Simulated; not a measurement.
Take C (space group P6/mmm, No. 191; a cell from a computed database, its experimental status unchecked; a single flat graphene sheet normal to the Cartesian z axis, with vacuum between periodic images about 20 Å apart) as the base.

```
CELL_PARAMETERS angstrom
      2.45535     0.00000     0.00000
     -1.22768     2.12640     0.00000
      0.00000     0.00000    19.99657
ATOMIC_POSITIONS crystal
  C  0.66667 0.33333 0.00000
  C  0.33333 0.66667 0.00000
```

Cartesian axes are those of the cell as printed. Stresses and pressures are averaged over the whole cell, vacuum included, so they scale with the chosen spacing of the sheets.

Calculations: r2SCAN+rVV10, spin-orbit coupling left out.

For the base:

| Quantity | Value |
|---|---|
| Pressure | 0.0 GPa |

Modification: strain tensor (xx, yy, zz, yz, xz, xy) = (+0.82, +0.23, +2.61, +1.15, +1.48, +0.99) %, atoms relaxed at fixed cell.

Question: What happens to the energy relative to the base and pressure?

Answer: The energy goes up by 6.8 meV/atom; the pressure (mean of the normal stresses, compression positive) goes from zero to -0.7 GPa.

Stability against distortions was not tested. This is not the structure that C has at room temperature and ambient pressure.
